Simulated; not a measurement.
Run on AlN (P6_3mc, 12 atoms in the cell): relaxation of cell and atoms.

Computed with PBE-D3BJ, PAW files (plane waves).

```
AlN
1.0
    3.08019     0.00000     0.00000
   -1.54010     2.66753     0.00000
    0.00000     0.00000    15.11439
Al N
6 6
Direct
  0.00000   0.00000   0.00000
  0.00000   0.00000   0.50000
  0.66667   0.33333   0.83325
  0.33333   0.66667   0.33325
  0.66667   0.33333   0.16650
  0.33333   0.66667   0.66650
  0.00000   0.00000   0.87460
  0.00000   0.00000   0.37460
  0.66667   0.33333   0.70785
  0.33333   0.66667   0.20785
  0.66667   0.33333   0.04150
  0.33333   0.66667   0.54150
```

Reference input (self-consistent single point, DFT, PBE, plane waves, PAW files): basis.ecutwfc = 420 eV; kpoints.mp_grid.grid = 12 12 3; hamiltonian.xc = pbe; hamiltonian.pseudopotentials = {kind: paw} (the program's default PAW files); scf.occupations.method = fermi_dirac; scf.occupations.width = 0.05 eV. This run's input differs from it in these lines:

```diff
@@ -24,2 +24,3 @@
   xc: pbe
+  dispersion: d3bj
   pseudopotentials: { paw: { folder: ./paw }, kind: paw }
@@ -27,2 +28,4 @@
   occupations: { method: fermi_dirac, width: 0.05 }
+relax:
+  cell: {}
 output:
```

The program printed (abridged):

```
   [... SCF lines of the steps left out ...]
relax step   1: F+E_penalty+E_count = -5548.56178242 eV  Δ(F+E_penalty+E_count) = +0.000e0 eV  max|allowed force component| = 1.717e-1 eV/Å  Δτ_max = 0.0000 Å  P = +1.767 GPa  Ω = 124.187 Å³  (7 SCF iters, dr2 threshold 1.00e-7 eV, accepted)
relax step   2: F+E_penalty+E_count = -5548.57170576 eV  Δ(F+E_penalty+E_count) = -9.923e-3 eV  max|allowed force component| = 9.106e-2 eV/Å  Δτ_max = 0.0071 Å  P = +0.846 GPa  Ω = 124.717 Å³  energy of the carried Pulay correction = -8.794e-4 eV  [...]
relax step   3: F+E_penalty+E_count = -5548.57233315 eV  Δ(F+E_penalty+E_count) = -6.274e-4 eV  max|allowed force component| = 1.054e-1 eV/Å  Δτ_max = 0.0051 Å  P = +0.009 GPa  Ω = 125.225 Å³  energy of the carried Pulay correction = -1.719e-3 eV  [...]
relax step   4: F+E_penalty+E_count = -5548.57287818 eV  Δ(F+E_penalty+E_count) = -5.450e-4 eV  max|allowed force component| = 1.143e-3 eV/Å  Δτ_max = 0.0033 Å  P = +0.001 GPa  Ω = 125.227 Å³  energy of the carried Pulay correction = -1.722e-3 eV  [...]
relax step   5: F+E_penalty+E_count = -5548.57483489 eV  Δ(F+E_penalty+E_count) = -1.957e-3 eV  max|allowed force component| = 1.148e-3 eV/Å  Δτ_max = 0.0000 Å  P = +0.032 GPa  Ω = 125.227 Å³  stress off target by 4.01e-2 GPa  SCF on the basis [...]
basis re-selected at this cell: Δ(F+E_penalty+E_count) = -1.957e-3 eV, ΔP = +0.031 GPa vs the last step
the relaxation is at rest under the 12 symmetry operations that the run kept from its start: a minimum is not shown …
Free energy (F): -5548.574835 eV
Internal energy: -5548.574835 eV  (E = F + TS)
E sigma→0 (E₀):  -5548.574835 eV
Fermi energy:    8.948151 eV
--- Forces (eV/Å), atoms counted from 1 ---
  atom   1  Al     0.00000000     0.00000000    -0.00011943
  atom   2  Al    -0.00000000     0.00000000    -0.00011943
   [... lines left out ...]
  cell:  # Å, volume = 125.2270 Å³
   [... lines left out ...]
    - { symbol: N, position: [0.6666666666666666, 0.33333333333333326, 0.7080257514104403] }
    - { symbol: N, position: [0.3333333333333333, 0.6666666666666666, 0.2080257514104403] }
    - { symbol: N, position: [0.6666666666666666, 0.33333333333333326, 0.04091111001517996] }
    - { symbol: N, position: [0.3333333333333333, 0.6666666666666666, 0.5409111100151799] }
```

The run converged.  The full log also holds: “iter 5 did not close the SCF: its close was put off for the readings that it lacked (scf_convergence_deferred on its scf_iter line)”. The full log also holds: “iter 4 did not close the SCF: its close was put off for the readings that it lacked (scf_convergence_deferred on its scf_iter line)”.

Summary of the result:
* **Free energy E − TS (on the zero of these files)**: -5548.5748 eV
* **Top of the valence band (on the code's own zero)**: 7.00 eV
* **Gap on the k-point mesh**: 3.82 eV
* **Pressure**: 0.03 GPa
* **Largest force (vector length)**: 0.001 eV/Å
* **Dispersion energy**: -3.229 eV
* **Final cell**: a = b = 3.0959 Å, c = 15.0871 Å, α = β = 90.00°, γ = 120.00°
* **Final volume per atom**: 10.44 Å³
* **Relaxation steps**: 5

The starting cell was generated: these elements placed on a structure prototype, without a prior relaxation; it need not be a known phase or ordering of this composition. Its lattice was rescaled by a random factor within 2.5 % of one. The relaxation keeps the symmetry of its start, so its end need not be a minimum. The program's pressure includes its estimate of the finite-basis (Pulay) stress.

Cost on one core of a shared machine: roughly 40 s.

Keys are those of the program.
